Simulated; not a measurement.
# Unnamed-code run on the (111) slab of SiNi3 (cut from a parent of space group no. 221; 20 atoms in the cell): self-consistent single point

Computed with LDA (PW92), PAW files made with PBE (plane waves; the unnamed code).

This input was run:

Unnamed-code input:
```yaml
# Ni3Si
crystal:
  lattice:
    - [4.97635400, 0.00000000, 0.00000000]
    - [2.48817700, 4.30964900, 0.00000000]
    - [0.00000000, 0.00000000, 17.99910000]
  atoms:
    - { symbol: Si, position: [0.73076900, 0.73076900, 0.27779200] }
    - { symbol: Si, position: [0.39743600, 0.39743600, 0.38889700] }
    - { symbol: Si, position: [0.06410300, 0.06410300, 0.49999700] }
    - { symbol: Si, position: [0.73076900, 0.73076900, 0.61110300] }
    - { symbol: Si, position: [0.39743600, 0.39743600, 0.72220800] }
    - { symbol: Ni, position: [0.23076900, 0.23076900, 0.27779200] }
    - { symbol: Ni, position: [0.73076900, 0.23076900, 0.27779200] }
    - { symbol: Ni, position: [0.23076900, 0.73076900, 0.27779200] }
    - { symbol: Ni, position: [0.89743600, 0.89743600, 0.38889700] }
    - { symbol: Ni, position: [0.39743600, 0.89743600, 0.38889700] }
    - { symbol: Ni, position: [0.89743600, 0.39743600, 0.38889700] }
    - { symbol: Ni, position: [0.56410300, 0.56410300, 0.49999700] }
    - { symbol: Ni, position: [0.06410300, 0.56410300, 0.49999700] }
    - { symbol: Ni, position: [0.56410300, 0.06410300, 0.49999700] }
    - { symbol: Ni, position: [0.23076900, 0.23076900, 0.61110300] }
    - { symbol: Ni, position: [0.73076900, 0.23076900, 0.61110300] }
    - { symbol: Ni, position: [0.23076900, 0.73076900, 0.61110300] }
    - { symbol: Ni, position: [0.89743600, 0.89743600, 0.72220800] }
    - { symbol: Ni, position: [0.39743600, 0.89743600, 0.72220800] }
    - { symbol: Ni, position: [0.89743600, 0.39743600, 0.72220800] }
kpoints:
  mp_grid:
    grid: [6, 6, 1]
hamiltonian:
  xc: lda
  pseudopotentials:
    paw: { folder: ./paw }
    kind: paw
scf:
  occupations:
    method: gaussian
    width: 0.0073 Ry
output:
  forces: true
  eigenvalues: true
  stress: true
```

Output (repeated stretches shortened):

```
WARN the atoms were moved onto the symmetric positions of the space group found under crystal.symmetry.tolerance 1.0e-5 (fractional …
WARN basis.ecutwfc = 420 eV, the default
WARN dft: RAYON_NUM_THREADS=1 ignored (pool sized by the plan → 1); use --threads N
Pseudopotentials: kind: paw
Pseudopotential: Si, paw, valence charge 4
Pseudopotential: Ni, paw, valence charge 18
Crystal: 20 atoms, lattice volume = 386.015 Å³
Basis set: ecut = 420 eV, 7567 PW (Γ)
Bands: 174, of which v1, the nominal top of the filled ones, is band 145 counted from 1 (144 counted from 0)
Symmetry: 12 space group operations
Space group: P-3m1 (ITA 164), of the structure as read, at distance tolerance 7.3e-5 Å
k-points: 7 of 36
PAW frozen core: Si, regenerated for the run's functional, and the local potential with it
PAW frozen core: Ni, regenerated for the run's functional, and the local potential with it
Initial density: superposition of atomic densities (neutral atoms: chi_scale 0, normalization atom)
Initial wavefunctions: pseudopotential atomic-orbital guess
Eigensolver: davidson
Functional: x = slater, c = lda
SCF iter   1: F=—  HF=-89656.020357 eV  |F-HF|=—  |Δ(HF+E_count)|=         —  Δρ=8.06e-2  dr2=5.39e1  ethr=3.10e-3  ⟨swp⟩=7.7  Hψ=5476  notcnv=0  defer=54
all-band conjugate gradients solve this SCF's bands
preconditioner: auto → LDOS
SCF iter   2: F=—  HF=-89661.380897 eV  |F-HF|=—  |Δ(HF+E_count)|=    5.36e0  Δρ=2.06e-1  dr2=1.18e2  ethr=3.10e-3  ⟨swp⟩=4.0  Hψ=2882  notcnv=0  defer=131  recentre
SCF iter   3: F=—  HF=-89649.857800 eV  |F-HF|=—  |Δ(HF+E_count)|=    1.15e1  Δρ=5.81e-2  dr2=1.59e1  ethr=3.10e-3  ⟨swp⟩=4.9  Hψ=3033  notcnv=0  defer=120
SCF iter   4: F=—  HF=-89647.863969 eV  |F-HF|=—  |Δ(HF+E_count)|=    1.99e0  Δρ=1.70e-2  dr2=6.85e-1  ethr=3.10e-3  ⟨swp⟩=3.0  Hψ=1910  notcnv=0  defer=138
SCF iter   5: F=—  HF=-89647.753939 eV  |F-HF|=—  |Δ(HF+E_count)|=   1.10e-1  Δρ=7.02e-3  dr2=2.71e-1  ethr=2.36e-4  ⟨swp⟩=2.4  Hψ=2000  notcnv=0  defer=135
SCF iter   6: F=—  HF=-89647.744466 eV  |F-HF|=—  |Δ(HF+E_count)|=   9.47e-3  Δρ=1.88e-3  dr2=2.08e-2  ethr=9.36e-5  ⟨swp⟩=1.3  Hψ=1150  notcnv=0  defer=135
SCF iter   7: F=—  HF=-89647.744217 eV  |F-HF|=—  |Δ(HF+E_count)|=   2.49e-4  Δρ=7.16e-4  dr2=3.42e-3  ethr=7.18e-6  ⟨swp⟩=2.0  Hψ=1668  notcnv=0  defer=135
SCF iter   8: F=—  HF=-89647.744424 eV  |F-HF|=—  |Δ(HF+E_count)|=   2.07e-4  Δρ=4.33e-4  dr2=6.77e-4  ethr=1.18e-6  ⟨swp⟩=2.0  Hψ=1554  notcnv=0  defer=135
SCF iter   9: F=—  HF=-89647.744447 eV  |F-HF|=—  |Δ(HF+E_count)|=   2.27e-5  Δρ=1.02e-4  dr2=4.71e-5  ethr=2.34e-7  ⟨swp⟩=2.0  Hψ=1401  notcnv=0  defer=135
SCF iter  10: F=—  HF=-89647.744032 eV  |F-HF|=—  |Δ(HF+E_count)|=   4.15e-4  Δρ=1.82e-4  dr2=1.14e-4  ethr=1.63e-8  ⟨swp⟩=3.3  Hψ=2534  notcnv=0  defer=135
SCF iter  11: F=—  HF=-89647.744028 eV  |F-HF|=—  |Δ(HF+E_count)|=   3.82e-6  Δρ=2.78e-5  dr2=5.82e-6  ethr=1.63e-8  ⟨swp⟩=2.0  Hψ=1607  notcnv=0  defer=135
SCF iter  12: F=—  HF=-89647.744028 eV  |F-HF|=—  |Δ(HF+E_count)|=   7.08e-8  Δρ=1.15e-5  dr2=6.44e-7  ethr=2.01e-9  ⟨swp⟩=2.1  Hψ=1687  notcnv=0  defer=135
SCF iter  13: F=—  HF=-89647.744028 eV  |F-HF|=—  |Δ(HF+E_count)|=   1.32e-8  Δρ=5.66e-6  dr2=1.03e-7  ethr=2.22e-10  ⟨swp⟩=2.0  Hψ=1671  notcnv=0  defer=135
SCF iter  14: F=-89647.744028 eV  HF=-89647.744028 eV  |F-HF|=2.20e-8  |Δ(HF+E_count)|=   2.28e-8  Δρ=3.07e-6  dr2=2.99e-8  ethr=3.45e-11  ⟨swp⟩=14.7  Hψ=6298  notcnv=0
SCF 1 converged in 14 iterations: F = -89647.744028 eV  dr2 = 2.99e-8
SCF converged after 14 iterations
Free energy (F): -89647.744028 eV
Harris-Foulkes:  -89647.744028 eV  (|F-HF|=2.20e-8)
Internal energy: -89647.638089 eV  (E = F + TS)
E sigma→0 (E₀):  -89647.691058 eV
Entropy (-TS):   -0.105940 eV (-5.297 meV/atom)
Fermi energy:    7.186255 eV
--- Per-component energies (eV) ---
  E_band       = -7105.515322
  E_kinetic    = 5335.464493
  E_local      = -265820.564279  (includes V_loc(G=0)·N_el)
  E_nonlocal   = -1569.093744
  E_hartree    = 133195.953925
  E_xc         = -1968.327266
  E_vxc        = -2430.739202  (∫ρ·V_xc dr)
  E_paw        = -26287.402304  (= ΣΔE_a)
  E_vpaw       = -9012.461015  (= ΣTr[D̂ρ^β])
  E_aug_tail   = 0.013536  (compensation charges beyond the density's cutoff)
  E_ewald      = 67459.384079
  E_core_change = 6.933472  (= ΣΔE_core)
  E_smearing   = -0.105940  (= −TS)
  E_closure    = -0.000000  (closes the sum)
  Σ components = -89647.744028   (vs F -89647.744028, Δ=0.00e0)
--- Forces (eV/Å), atoms counted from 1 ---
  atom   1  Si     0.00000000     0.00000000     0.46255946
  atom   2  Si     0.00000000     0.00000000    -0.23938807
  atom   3  Si    -0.00000000    -0.00000000    -0.00000000
  atom   4  Si    -0.00000000    -0.00000000     0.23938807
  atom   5  Si    -0.00000000    -0.00000000    -0.46255946
  atom   6  Ni     0.16436995     0.09489903     0.53744103
  atom   7  Ni    -0.16436995     0.09489903     0.53744103
  atom   8  Ni    -0.00000000    -0.18979807     0.53744103
  atom   9  Ni     0.03254139     0.01878778    -0.08056976
  atom  10  Ni    -0.03254139     0.01878778    -0.08056976
  atom  11  Ni     0.00000000    -0.03757556    -0.08056976
  atom  12  Ni     0.00000000    -0.00000000    -0.00000000
  atom  13  Ni     0.00000000     0.00000000     0.00000000
  atom  14  Ni    -0.00000000     0.00000000    -0.00000000
  atom  15  Ni    -0.03254139    -0.01878778     0.08056976
  atom  16  Ni     0.03254139    -0.01878778     0.08056976
  atom  17  Ni    -0.00000000     0.03757556     0.08056976
  atom  18  Ni    -0.16436995    -0.09489903    -0.53744103
  atom  19  Ni     0.16436995    -0.09489903    -0.53744103
  atom  20  Ni     0.00000000     0.18979807    -0.53744103
  max |Σ_I F_I| component: 5.55e-17 eV/Å
--- Stress (GPa, compression-positive) ---
      -11.967213       0.000000       0.000000
        0.000000     -11.967213       0.000000
        0.000000       0.000000      -6.090589
  P = ⅓ Tr σ = -10.0083 GPa (-100.083 kbar)
  The stress holds the Pulay correction. Without it, at fixed plane waves, as pw.x and ABINIT print it: P = -10.0416 GPa
--- Band table (eV; the first three rows and the last of 7) ---
  k-point 0: bands = ["-95.1680", "-95.1465", "-95.1465", "-95.1437", "-95.1395", "-95.1251", "-95.1251", "-95.1239", "-95.1239", "-94.8341", "-94.8341", "-94.8158", "-94.8158", "-94.8158", "-94.8158", "-56.1073", "-56.0953", "-56.0949", "-56.0949", [...]
  k-point 1: bands = ["-95.1668", "-95.1481", "-95.1466", "-95.1423", "-95.1386", "-95.1261", "-95.1251", "-95.1249", "-95.1239", "-94.8331", "-94.8331", "-94.8169", "-94.8169", "-94.8158", "-94.8158", "-56.1035", "-56.0967", "-56.0901", "-56.0872", [...]
  k-point 2: bands = ["-95.1634", "-95.1516", "-95.1466", "-95.1392", "-95.1363", "-95.1290", "-95.1273", "-95.1251", "-95.1239", "-94.8303", "-94.8303", "-94.8197", "-94.8197", "-94.8158", "-94.8158", "-56.0997", "-56.0901", "-56.0776", "-56.0749", [...]
  k-point 6: bands = ["-95.1572", "-95.1572", "-95.1473", "-95.1345", "-95.1325", "-95.1322", "-95.1322", "-95.1246", "-95.1246", "-94.8251", "-94.8251", "-94.8249", "-94.8249", "-94.8158", "-94.8158", "-56.0911", "-56.0786", "-56.0786", "-56.0620", [...]
```

The run converged in 14 iterations.

The starting cell comes from a database of computed structures (which also holds hypothetical and non-ambient phases and stackings), without a prior relaxation at this level. The slab is cut from that crystal, and its faces are unrelaxed. Its lattice was rescaled in the plane by a random factor within 2.5 % of one. Spin polarisation is off.
